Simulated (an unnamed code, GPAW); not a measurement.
A GPAW input for a self-consistent single point of Ti₃Zn (I4/mmm, 4 atoms in the cell) (DFT PBEsol, plane waves, GPAW PAW datasets PBEsol (made by gpaw-setup)):

```python
from ase import Atoms
from ase.units import GPa
from gpaw import GPAW, PW, FermiDirac

atoms = Atoms(['Ti', 'Ti', 'Ti', 'Zn'],
              cell=[[-1.943692, 1.943692, 4.149486],
                    [1.943692, -1.943692, 4.149486],
                    [1.943692, 1.943692, -4.149486]],
              scaled_positions=[[0.750000, 0.250000, 0.500000],
                                [0.250000, 0.750000, 0.500000],
                                [0.500000, 0.500000, 0.000000],
                                [0.000000, 0.000000, 0.000000]],
              pbc=True)

atoms.set_initial_magnetic_moments([1.0, 1.0, 1.0, 0.0])

calc = GPAW(spinpol=True,
            mode=PW(800),
            xc='PBEsol',
            kpts={'size': (6, 6, 6), 'gamma': True},
            occupations=FermiDirac(0.1),
            nbands=-8,
            convergence={'density': 1e-05},
            symmetry={'symmorphic': False, 'tolerance': 0.0005},
            maxiter=150,
            txt='-')

atoms.calc = calc

energy = atoms.get_potential_energy()
print('Energy (eV):', round(energy, 6))
forces = atoms.get_forces()
print('Forces (eV/Ang):')
print(forces.round(5))
stress = atoms.get_stress()
print('Stress (GPa, Voigt):', (stress / GPa).round(4))
```

Translate this input to the unnamed code.

One input that does it (others would too):

Unnamed-code input:
```yaml
# Ti3Zn
crystal:
  lattice:
    - [-1.943692, 1.943692, 4.149486]
    - [1.943692, -1.943692, 4.149486]
    - [1.943692, 1.943692, -4.149486]
  atoms:
    - { symbol: Ti, position_ang: [0.000000, 1.943692, 2.074743], spin: 1.0 }
    - { symbol: Ti, position_ang: [1.943692, 0.000000, 2.074743], spin: 1.0 }
    - { symbol: Ti, position_ang: [0.000000, 0.000000, 4.149486], spin: 1.0 }
    - { symbol: Zn, position_ang: [0.000000, 0.000000, 0.000000] }
kpoints:
  mp_grid:
    grid: [6, 6, 6]
hamiltonian:
  xc: pbesol
  pseudopotentials:
    paw: { folder: ./paw }
    kind: paw
magnetization:
  spin_polarized: true
scf:
  occupations:
    method: fermi_dirac
    width: 0.1
output:
  forces: true
  eigenvalues: true
  stress: true
```

Basis, cutoffs, solver keys and any potentials are the target program's own. This input uses DFT, PBEsol, plane waves, PAW files made with PBE. Both were run: pressure -0.30 GPa in GPAW and -0.58 in the unnamed code; size of the net moment 0.00 μB/atom in GPAW and 0.00 in the unnamed code. The unnamed code's pressure is the one without its finite-basis correction.

On GPAW: the starting cell comes from a database of computed structures (which also holds hypothetical and non-ambient phases and stackings), without a prior relaxation at this level. Its lattice was rescaled by a random factor within 2.5 % of one. The starting moments vanished: the run ended non-magnetic.

On the unnamed code: the starting cell comes from a database of computed structures (which also holds hypothetical and non-ambient phases and stackings), without a prior relaxation at this level. Its lattice was rescaled by a random factor within 2.5 % of one. The starting moments vanished: the run ended non-magnetic. The program warned that a starting moment was not kept.
